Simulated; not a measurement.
# BN under a change: In on a B site, symmetric start

The parent structure is a 16-atom supercell of BN in the zinc blende structure (space group F-43m, No. 216; a = 3.6241 Å) at its relaxed geometry.

The change: a neutral In on a B site, symmetric start, atoms relaxed at fixed cell.

Calculations: unnamed code, PBE, PAW, cutoff 420 eV, without spin-orbit coupling, earlier PAW set. Settings: 6×6×6 k-points, 0.01 eV Fermi–Dirac smearing.

| quantity | base | changed | shift |
|---|---|---|---|
| pressure | 0.0 GPa | 78.5 GPa | +78.5 GPa |
| energy gained by relaxation | – | 13.45 eV | – |
| largest displacement of a host atom from its site in the perfect cell | – | 0.24 Å | – |
| mean distance from the defect site to its nearest host atoms | 1.57 Å | 1.81 Å | +0.24 Å |

Other magnetic orders, which the real material may have, were not ruled out. The cell is small, so the values are those of an ordered compound at a high defect concentration; dilute-limit values will differ. The defect started on the symmetric site and kept its symmetry, so it may sit on a saddle. Seeded moments were not kept for In on a B site. The defect cell is spin-polarised and ends with 0.0 μB.
